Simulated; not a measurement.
Registries of Hf-slab on MoSe2 (MoSe2 trigonal-prismatic (1H); layers strained to one cell); energies are over the lowest registry tried, which need not be among these:

A. parallel, shifted by (1/3,2/3), started at 2.9 Å; facing Hf atop Se
B. parallel, shifted by (2/3,1/3), started at 2.9 Å; facing atoms over hollows or bridges
C. antiparallel, shifted by (1/3,2/3), started at 2.9 Å; facing atoms over hollows or bridges
D. antiparallel, shifted by (2/3,1/3), started at 2.9 Å; facing atoms over hollows or bridges
E. parallel, no shift, started at 2.9 Å; facing atoms over hollows or bridges

Levels used, each named beside its values: PBE+D3(BJ) (plane waves to 420 eV, PAW); PBE (plane waves to 420 eV, PAW); r2SCAN (plane waves to 500 eV, PAW). Geometries and values that name no level are of the first. Scalar-relativistic, without spin–orbit coupling; the runs are not spin-polarised. A dipole correction is on.

Order them by energy over the lowest registry, lowest first.

E (0.0 meV/Å²), D (4.4 meV/Å²), C (42.3 meV/Å²), B (43.3 meV/Å²), A (47.0 meV/Å²)
